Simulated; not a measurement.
diamond-type Si, (001) cell, strained to Ge -2.0% (held in plane at the lattice of Ge strained by -2 %): strain +3.31 and +3.31 % in plane, -2.49 % along the normal after relaxing.

```
CELL_PARAMETERS angstrom
      3.99610     0.00000     0.00000
      0.00000     3.99610     0.00000
      0.00000     0.00000     5.33376
ATOMIC_POSITIONS crystal
  Si 0.00000 0.00000 0.00000
  Si 0.50000 0.00000 0.25000
  Si 0.50000 0.50000 0.50000
  Si 0.00000 0.50000 0.75000
```

Levels used, each named beside its values: PBE (plane waves to 420 eV, PAW); r2SCAN (plane waves to 500 eV, PAW); PBE with spin-orbit coupling (plane waves to 420 eV, PAW); HSE06 (plane waves to 420 eV, PAW); HSE06 with spin-orbit coupling (plane waves to 420 eV, PAW). Geometries and values that name no level are of the first. Values not marked SOC have no spin–orbit coupling; PBE gaps are too small against experiment. Its k-point mesh 8×8×6, Fermi–Dirac width 0.01 eV. HSE06 ran on meshes of its own (5×5×4, 4×4×3); its edges and gaps are taken over the mesh and over extra points off it, mostly where PBE has its edges.

All levels ran on one geometry.

```tsv
level	mesh	gap (eV)	valence edge over the mean potential (eV)	conduction edge (eV)
PBE	8×8×6	0.10	–	–
r2SCAN	8×8×6	0.24	4.51	4.75
HSE06	5×5×4	(withheld)	(withheld)	(withheld)
PBE+SOC	8×8×6	0.09	–	–
HSE06+SOC	4×4×3	(withheld)	(withheld)	(withheld)
```

Q: Some entries are withheld; supply them.

A: 
- HSE06, gap (eV): 0.62
- HSE06, valence edge over the mean potential (eV): 4.25
- HSE06, conduction edge (eV): 4.87
- HSE06+SOC, gap (eV): 0.62
- HSE06+SOC, valence edge over the mean potential (eV): 4.26
- HSE06+SOC, conduction edge (eV): 4.88
